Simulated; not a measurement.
**Fe, magnetic orders**

Base system: Fe in the hcp (Mg type) structure (space group P6_3/mmc, No. 194; non-magnetic; a cell from a computed database, its experimental status unchecked).

```
Fe
1.0
    2.42886     0.00000     0.00000
   -1.21443     2.10346     0.00000
    0.00000     0.00000     3.84158
Fe
2
Direct
  0.33333   0.66667   0.25000
  0.66667   0.33333   0.75000
```

Each order is relaxed in cell and atoms; arrows give the starting signs on the magnetic atoms.

Computed with PBEsol (PAW, no SOC).

Notes on the quantities. space group: of the atoms, moments ignored; energy relative to the base: σ→0; to 0.01 eV only: unlike meshes or grids.

```json
[
 {"change": "base", "space group": "P6_3/mmc (No. 194)", "energy relative to the base": "0.00 eV/atom", "shortest interatomic distance": "2.378 Å"},
 {"change": "↑↓↑↓ start, q = (0, 1/2, 1/2), 4 atoms", "space group": "P6_3/mmc (No. 194)", "energy relative to the base": "0.00 eV/atom", "shortest interatomic distance": "2.377 Å"},
 {"change": "↑↓↓↑ start, q = (0, 1/2, 0), 4 atoms", "space group": "Cmcm (No. 63)", "energy relative to the base": "-0.01 eV/atom", "shortest interatomic distance": "2.386 Å"},
 {"change": "↑↓↑↓ start, q = (0, 1/2, 0), 4 atoms", "space group": "P6_3/mmc (No. 194)", "energy relative to the base": "0.00 eV/atom", "shortest interatomic distance": "2.378 Å"},
 {"change": "non-magnetic", "space group": "P6_3/mmc (No. 194)", "energy relative to the base": "0.00 eV/atom", "shortest interatomic distance": "2.378 Å"},
 {"change": "↑↓ start, q = (0, 0, 0), 2 atoms", "space group": "P6_3/mmc (No. 194)", "energy relative to the base": "0.00 eV/atom", "shortest interatomic distance": "2.378 Å"},
 {"change": "↑↓↑↓ start, q = (0, 0, 1/2), 4 atoms", "space group": "P6_3/mmc (No. 194)", "energy relative to the base": "0.00 eV/atom", "shortest interatomic distance": "2.378 Å"}
]
```

Other magnetic orders, which the real material may have, were not ruled out. The k-mesh was thinned below the usual density for a cell of low symmetry. Relaxations started from symmetric cells, and stability against distortions was not tested. Starting moments died away, wholly or in part, for ↑↓↑↓ start, q = (0, 1/2, 1/2), 4 atoms, the base, ↑↓↑↓ start, q = (0, 1/2, 0), 4 atoms and ↑↓ start, q = (0, 0, 0), 2 atoms and more; another magnetic solution may exist. Spin-polarised in the final run: ↑↓↓↑ start, q = (0, 1/2, 0), 4 atoms; the other runs are not. This is not the structure that Fe has at room temperature and ambient pressure.
